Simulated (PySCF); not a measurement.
PySCF 2.14.0, CAM-B3LYP/def2-svp: Cr(O)2(NH2)(SH) ([NH2][Cr](=[O])(=[O])[SH]), 8 atoms. The geometry is a generated start, not checked to be a minimum at this level.

* **task**: energy and gradient
* **method**: cam-b3lyp
* **basis**: def2-svp
* **mol.max_memory**: 7000 MB
* **mf.init_guess**: minao (default)
* **mf.DIIS**: CDIIS (default)
* **mf.diis_space**: 8 (default)
* **mf.conv_tol**: 1e-09 (default)
* **mf.grids.level**: 3 (default)
* **basis functions (reference run)**: 106
* **grid points (reference run)**: 111280

```xyz
8

Cr     0.5213    -0.1788     0.4460
O      0.8034     1.1495     1.1765
O      1.2828    -1.5129     0.5792
N      0.2711     0.1815    -1.3032
H      0.1518     1.1062    -1.7059
H      0.3775    -0.4889    -2.0645
S     -1.5059    -0.7359     1.2439
H     -1.9020     0.4793     1.6281
```

The reference run uses exact four-centre integrals. Each setting ran once; only counts and results are compared.

Settings tried, all else as in the reference:
- density fitting, auxbasis = autoaux
- density fitting
- density fitting, auxbasis = def2-universal-jfit
- density fitting of J alone, exact K

### Question
Sort the settings: which keep to the reference within 1.0 meV/atom in energy, 10 meV/Å in forces (largest component), and which don't?

### Answer
Within it: density fitting, auxbasis = autoaux; density fitting; density fitting of J alone, exact K. Outside: density fitting, auxbasis = def2-universal-jfit.

```csv
setting,energy against the reference,difference in forces (largest component)
"density fitting, auxbasis = autoaux",−0.012 meV/atom,1.2 meV/Å
density fitting,−0.064 meV/atom,1.8 meV/Å
"density fitting of J alone, exact K",−0.30 meV/atom,2.0 meV/Å
"density fitting, auxbasis = def2-universal-jfit",+3200 meV/atom,500 meV/Å
```

Total energies are compared; such shifts often cancel in part in energy differences. def2-universal-jfit is made for Coulomb alone and misses functions that exchange needs. No test of the SCF solution's stability was run. Also tried and not ranked: density fitting, auxbasis = def2-universal-jkfit (same energy as a listed run); COSX exchange (sgx_fit, pjs) with fitted J, mf.with_df.grids_level_i = 1, mf.with_df.grids_level_f = 1 (gradient came out as NaN); COSX exchange (sgx_fit, pjs) with fitted J, mf.with_df.grids_level_i = 1, mf.with_df.grids_level_f = 2 (default) (gradient came out as NaN); COSX exchange (sgx_fit, pjs) with fitted J, mf.with_df.grids_level_i = 1, mf.with_df.grids_level_f = 3 (gradient came out as NaN); COSX exchange (sgx_fit, pjs) with fitted J, mf.with_df.grids_level_i = 1, mf.with_df.grids_level_f = 4 (gradient came out as NaN). The tolerance is a choice made for this comparison.
